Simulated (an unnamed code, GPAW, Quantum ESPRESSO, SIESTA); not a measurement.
# Mg₂Sn (Fm-3m, 3 atoms in the cell) computed with different codes at matched settings

Self-consistent single point, at a second geometry (lattice scaled by 0.98). First geometry:

```
CELL_PARAMETERS angstrom
      0.00000     3.32878     3.32878
      3.32878     0.00000     3.32878
      3.32878     3.32878     0.00000
ATOMIC_POSITIONS crystal
  Mg 0.25000 0.25000 0.25000
  Mg 0.75000 0.75000 0.75000
  Sn 0.00000 0.00000 0.00000
```

Shared settings, as the unnamed code writes them: kpoints.mp_grid.grid = 6 6 6; scf.occupations.method = gaussian; scf.occupations.width = 0.272 eV. Potentials and cutoffs stand in the table.

```
code                                                                                                                                model  ΔF from the first geometry (meV/atom)  pressure (GPa)       cutoff
----------------  -----------------------------------------------------------------------------------------------------------------------  -------------------------------------  --------------  -----------
Quantum ESPRESSO                                                                           PBE, GBRV 1.5 ultrasoft (PBE) pseudopotentials                                   45.3            6.91        40 Ry
unnamed                                                                                                                    PBE, PAW files                                   45.8            7.00      default
GPAW                                                                                         PBE, GPAW PAW datasets PBE (gpaw-data 1.0.1)                                   44.6            6.86       800 eV
SIESTA            GGA PBE, numerical atomic orbitals DZP, PseudoDojo PBE standard norm-conserving potentials (rewritten from UPF to PSML)                                   63.6            8.99  grid 400 Ry
```

The spread over the programs that give each value: ΔF from the first geometry within 19.0 meV/atom; pressure within 2.13 GPa.

SIESTA uses small atom-centred bases, whose incompleteness enters pressures, forces and empty levels differently from a plane-wave cutoff. The unnamed code's pressure is given at a fixed set of plane waves, as the other plane-wave codes print theirs. In the pressure, SIESTA (by 2.08) lies more than 1 GPa from the median of the plane-wave programs.

The starting cell comes from a database of computed structures (which also holds hypothetical and non-ambient phases and stackings), without a prior relaxation at this level. Its lattice was rescaled by a random factor within 2.5 % of one. For this run, on top of that: lattice scaled by 0.98.

Left out of this page: ABINIT (with a known weakness of the program); CP2K (unsound by tests on forces, stress, charge or solver warnings); Elk and FLEUR (not drawn, or without a comparable value).

Keys are those of the unnamed code.
